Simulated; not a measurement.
**Input and output of a self-consistent single point for MnSi (P2_13, 8 atoms in the cell) (unnamed code)**

Method: PBE, PAW files (plane waves; the unnamed code).

The input file:

Unnamed-code input:
```yaml
# MnSi
crystal:
  lattice:
    - [4.529092, 0.000000, 0.000000]
    - [0.000000, 4.529092, 0.000000]
    - [0.000000, 0.000000, 4.529092]
  atoms:
    - { symbol: Mn, position_ang: [1.646506, 0.618040, 3.911052], spin: 4.0 }
    - { symbol: Mn, position_ang: [0.618040, 3.911052, 1.646506], spin: 4.0 }
    - { symbol: Mn, position_ang: [3.911052, 1.646506, 0.618040], spin: 4.0 }
    - { symbol: Mn, position_ang: [2.882586, 2.882586, 2.882586], spin: 4.0 }
    - { symbol: Si, position_ang: [2.963023, 3.830615, 0.698477] }
    - { symbol: Si, position_ang: [3.830615, 0.698477, 2.963023] }
    - { symbol: Si, position_ang: [0.698477, 2.963023, 3.830615] }
    - { symbol: Si, position_ang: [1.566069, 1.566069, 1.566069] }
kpoints:
  mp_grid: { grid: [5, 5, 5] }
hamiltonian:
  xc: pbe
  pseudopotentials: { paw: { folder: ./paw }, kind: paw }
magnetization:
  spin_polarized: true
scf:
  occupations: { method: methfessel_paxton, width: 0.0037 Ry }
output:
  forces: true
  eigenvalues: true
  stress: true
```

Output, abridged:

```
WARN basis.ecutwfc = 420 eV, the default
Pseudopotentials: kind: paw
Pseudopotential: Mn, paw, valence charge 15
Pseudopotential: Si, paw, valence charge 4
Crystal: 8 atoms, lattice volume = 92.904 Å³
Basis set: ecut = 420 eV, 1839 PW (Γ), exchange–correlation on 64×64×64 points (8 copies of the dense FFT grid, shifted against one another)
Bands: 56, of which v1, the nominal top of the filled ones, is band 38 counted from 1 (37 counted from 0)
Symmetry: 12 space group operations
Space group: P213 (ITA 198), of the structure as read, at distance tolerance 4.5e-5 Å
Magnetic group: BNS 198.9 (UNI 1511), of the structure as read, at distance tolerance 4.5e-5 Å
k-points: 11 of 125 (time reversal used)
Initial density: superposition of atomic densities (chi_scale 0.1, normalization cell)
Starting moments: Σ|m| = 16 μB on 4 of 8 sites
Initial wavefunctions: pseudopotential atomic-orbital guess
Eigensolver: davidson
Functional: x = pbe(κ = 0.804, μ = 0.2195149727645171), c = pbe(β = 0.06672455060314922)
SCF iter   1: F=—  HF=-18146.989456 eV  |F-HF|=—  |Δ(HF+E_count)|=         —  Δρ=2.48e-1 (↑2.48e-1 ↓1.62e-1)  dr2=7.73e0  dr2_m=3.52e1  M=4.000 μB ∫|m|=5.068 μB  β_m=0.30  ethr=3.10e-3  ⟨swp⟩=7.3  Hψ=5094  notcnv=0  defer=2
Mixer restart at iter 1: flushing history
all-band conjugate gradients solve this SCF's bands
preconditioner: auto → Resta (q_TF=auto, 2.638 Å⁻¹)
spin=Collinear: Resta preconditioning applied to the charge; magnetization (m = ρ↑ − ρ↓) channel mixes plain (no charge-response kernel on spin).
SCF iter   2: F=—  HF=-18138.873371 eV  |F-HF|=—  |Δ(HF+E_count)|=    8.12e0  Δρ=1.03e-1 (↑9.71e-2 ↓1.03e-1)  dr2=8.86e-1  dr2_m=8.30e0  M=6.059 μB ∫|m|=7.176 μB  β_m=0.42  ethr=3.10e-3  ⟨swp⟩=2.7  Hψ=2372  notcnv=0  defer=164
preconditioner: auto → Kerker (q_TF=auto, 2.638 Å⁻¹)
spin=Collinear: Kerker preconditioning applied to the charge; magnetization (m = ρ↑ − ρ↓) channel mixes plain (no charge-response kernel on spin).
SCF iter   3: F=—  HF=-18141.901910 eV  |F-HF|=—  |Δ(HF+E_count)|=    3.03e0  Δρ=9.16e-2 (↑8.50e-2 ↓9.16e-2)  dr2=7.04e-1  dr2_m=6.52e0  M=4.044 μB ∫|m|=5.098 μB  β_m=0.21  ethr=1.17e-3  ⟨swp⟩=2.1  Hψ=1883  notcnv=0  defer=164
SCF iter   4: F=—  HF=-18141.992698 eV  |F-HF|=—  |Δ(HF+E_count)|=   9.08e-2  Δρ=4.70e-2 (↑1.88e-2 ↓4.70e-2)  dr2=1.25e0  dr2_m=8.57e-1  M=4.000 μB ∫|m|=4.843 μB  β_m=0.57  ethr=9.27e-4  ⟨swp⟩=2.0  Hψ=1700  notcnv=0  defer=159
SCF iter   5: F=—  HF=-18142.257386 eV  |F-HF|=—  |Δ(HF+E_count)|=   2.65e-1  Δρ=4.58e-2 (↑3.75e-2 ↓4.58e-2)  dr2=7.83e-2  dr2_m=1.44e0  M=3.552 μB ∫|m|=3.931 μB  β_m=0.66  ethr=9.27e-4  ⟨swp⟩=2.8  Hψ=2284  notcnv=0  defer=162
SCF iter   6: F=—  HF=-18142.298269 eV  |F-HF|=—  |Δ(HF+E_count)|=   4.09e-2  Δρ=2.13e-2 (↑2.12e-2 ↓2.13e-2)  dr2=8.09e-3  dr2_m=3.78e-1  M=3.744 μB ∫|m|=4.243 μB  β_m=0.83  ethr=1.03e-4  ⟨swp⟩=2.4  Hψ=1984  notcnv=0  defer=159
SCF iter   7: F=—  HF=-18142.290394 eV  |F-HF|=—  |Δ(HF+E_count)|=   7.87e-3  Δρ=6.37e-3 (↑5.81e-3 ↓6.37e-3)  dr2=8.71e-4  dr2_m=3.10e-2  M=3.847 μB ∫|m|=4.432 μB  β_m=0.92  ethr=1.06e-5  ⟨swp⟩=2.5  Hψ=2108  notcnv=0  defer=159
SCF iter   8: F=—  HF=-18142.289497 eV  |F-HF|=—  |Δ(HF+E_count)|=   8.97e-4  Δρ=1.22e-3 (↑1.22e-3 ↓6.86e-4)  dr2=2.58e-4  dr2_m=7.56e-4  M=3.884 μB ∫|m|=4.505 μB  β_m=0.96  ethr=1.15e-6  ⟨swp⟩=2.0  Hψ=2103  notcnv=0  defer=159
SCF iter   9: F=—  HF=-18142.289375 eV  |F-HF|=—  |Δ(HF+E_count)|=   1.23e-4  Δρ=3.18e-4 (↑3.18e-4 ↓2.39e-4)  dr2=5.38e-6  dr2_m=6.50e-5  M=3.888 μB ∫|m|=4.513 μB  β_m=0.98  ethr=3.39e-7  ⟨swp⟩=1.5  Hψ=1374  notcnv=0  defer=159
SCF iter  10: F=—  HF=-18142.286998 eV  |F-HF|=—  |Δ(HF+E_count)|=         —  Δρ=2.25e-4 (↑1.72e-4 ↓2.25e-4)  dr2=5.04e-6  dr2_m=3.29e-5  M=3.875 μB ∫|m|=4.506 μB  β_m=0.98  ethr=7.08e-9  ⟨swp⟩=2.5  Hψ=1926  notcnv=0  defer=159
Mixer restart at iter 10: flushing history
iteration 10: the input's own smearing fills from here on; a Gaussian of 0.0503410645550778 eV has filled iterations ahead of it
SCF iter  11: F=—  HF=-18142.287011 eV  |F-HF|=—  |Δ(HF+E_count)|=   1.27e-5  S|Δr|=    0.00e0  Δρ=1.72e-4 (↑1.72e-4 ↓3.78e-5)  dr2=1.52e-5  dr2_m=8.67e-6  M=3.872 μB ∫|m|=4.501 μB  β_m=0.99  ethr=6.63e-9  ⟨swp⟩=2.0  Hψ=1771  notcnv=0  defer=159
SCF iter  12: F=—  HF=-18142.287023 eV  |F-HF|=—  |Δ(HF+E_count)|=   1.27e-5  S|Δr|=    0.00e0  Δρ=1.97e-4 (↑1.19e-4 ↓1.97e-4)  dr2=7.71e-5  dr2_m=1.48e-6  M=3.870 μB ∫|m|=4.498 μB  β_m=0.52  ethr=6.63e-9  ⟨swp⟩=2.2  Hψ=1916  notcnv=0  defer=159  recentre
SCF iter  13: F=—  HF=-18142.287011 eV  |F-HF|=—  |Δ(HF+E_count)|=   1.24e-5  S|Δr|=    0.00e0  Δρ=4.65e-5 (↑4.65e-5 ↓3.13e-5)  dr2=1.78e-7  dr2_m=1.28e-6  M=3.869 μB ∫|m|=4.497 μB  β_m=0.83  ethr=6.63e-9  ⟨swp⟩=2.0  Hψ=1909  notcnv=0  defer=159
SCF iter  14: F=-18142.287011 eV  HF=-18142.287011 eV  |F-HF|=1.05e-8  |Δ(HF+E_count)|=   5.10e-7  S|Δr|=    0.00e0  Δρ=3.31e-6 (↑1.57e-6 ↓3.31e-6)  dr2=1.51e-8  dr2_m=1.27e-9  M=3.868 μB ∫|m|=4.495 μB  ethr=1.32e-10  ⟨swp⟩=10.1  Hψ=5402  notcnv=0
SCF 1 converged in 14 iterations: F = -18142.287011 eV  dr2 = 1.51e-8
Stability not checked (fill_not_monotonic)
SCF converged after 14 iterations
Magnetization: 3.8682 μB (39.9341 up, 36.0659 down)
Absolute magnetization: 4.4954 μB (∫|ρ↑−ρ↓|, with the PAW one-centre terms)
Spin contamination: 0.0686 ħ² per cell (⟨S²⟩ above its minimum at these occupations)
Per-site moments (μB) at R_I (Å): [(0.9785581530467955, 0.9406131623741142), (0.9785581530467955, 0.9406131623741142), (0.9785581530467953, 0.9406131623741142), (0.9785581530467949, 0.9406131623741142), (-0.03933552825516879, 0.9406131623741142), [...]
Free energy (F): -18142.287011 eV
Harris-Foulkes:  -18142.287011 eV  (|F-HF|=1.05e-8)
Internal energy: -18142.286866 eV  (E = F + TS)
E sigma→0 (E₀):  -18142.286975 eV
Entropy (-TS):   -0.000145 eV (-0.018 meV/atom)
Fermi energy:    15.809311 eV
--- Per-component energies (eV) ---
  E_band       = -734.016598
  E_kinetic    = 1469.140733
  E_local      = -9467.853389  (includes V_loc(G=0)·N_el)
  E_nonlocal   = 1911.485650
  E_hartree    = 3763.763741
  E_xc         = -677.284291
  E_vxc        = -769.543757  (∫ρ·V_xc dr)
  E_paw        = -7352.989659  (= ΣΔE_a)
  E_vpaw       = -1404.758779  (= ΣTr[D̂ρ^β])
  E_aug_tail   = 0.000543  (compensation charges beyond the density's cutoff)
  E_ewald      = -7788.550195
  E_smearing   = -0.000145  (= −TS)
  E_closure    = 0.000000  (closes the sum)
  Σ components = -18142.287011   (vs F -18142.287011, Δ=0.00e0)
--- Forces (eV/Å), atoms counted from 1 ---
  atom   1  Mn     0.02075234    -0.02075234     0.02075234
  atom   2  Mn    -0.02075234     0.02075234     0.02075234
  atom   3  Mn     0.02075234     0.02075234    -0.02075234
  atom   4  Mn    -0.02075234    -0.02075234    -0.02075234
  atom   5  Si     0.04909686    -0.04909686     0.04909686
  atom   6  Si    -0.04909686     0.04909686     0.04909686
  atom   7  Si     0.04909686     0.04909686    -0.04909686
  atom   8  Si    -0.04909686    -0.04909686    -0.04909686
  max |Σ_I F_I| component: 6.94e-17 eV/Å
--- Stress (GPa, compression-positive) ---
       -1.685764       0.000000      -0.000000
        0.000000      -1.685764       0.000000
       -0.000000       0.000000      -1.685764
  P = ⅓ Tr σ = -1.6858 GPa (-16.858 kbar)
  The stress holds the Pulay correction. Without it, at fixed plane waves, as pw.x and ABINIT print it: P = -1.9140 GPa
--- Band table (eV; the first three rows and the last of 22) ---
  k-point 0 ↑: bands = ["-63.6462", "-63.6203", "-63.6203", "-63.6203", "-32.4995", "-32.4995", "-32.4995", "-32.4271", "-32.4271", "-32.4219", "-32.4219", "-32.4219", "-32.3356", "-32.3356", "-32.3356", "-32.2760", "3.0011", "8.0411", "8.0411", [...]
  k-point 1 ↑: bands = ["-63.6443", "-63.6256", "-63.6197", "-63.6176", "-32.5159", "-32.5061", "-32.4767", "-32.4345", "-32.4331", "-32.4217", "-32.4204", "-32.4083", "-32.3382", "-32.3368", "-32.3286", "-32.2814", "3.2881", "6.8381", "8.1984", [...]
  k-point 2 ↑: bands = ["-63.6393", "-63.6324", "-63.6183", "-63.6172", "-32.5219", "-32.5171", "-32.4543", "-32.4420", "-32.4382", "-32.4289", "-32.4090", "-32.4032", "-32.3392", "-32.3387", "-32.3142", "-32.2958", "4.1186", "5.3852", "8.6358", [...]
  k-point 10 ↓: bands = ["-62.5148", "-62.5133", "-62.5076", "-62.5065", "-31.5065", "-31.5025", "-31.4868", "-31.4813", "-31.2949", "-31.2893", "-31.2680", "-31.2612", "-31.1874", "-31.1851", "-31.1766", "-31.1748", "6.0106", "6.5443", "7.1475", [...]
```

The run converged in 14 iterations.

The starting cell comes from a database of computed structures (which also holds hypothetical and non-ambient phases and stackings), without a prior relaxation at this level. Its lattice was rescaled by a random factor within 2.5 % of one. The moments shrank to a small part of their start, a low-spin state that need not be the lowest. The unnamed code's pressure includes its estimate of the finite-basis (Pulay) stress.
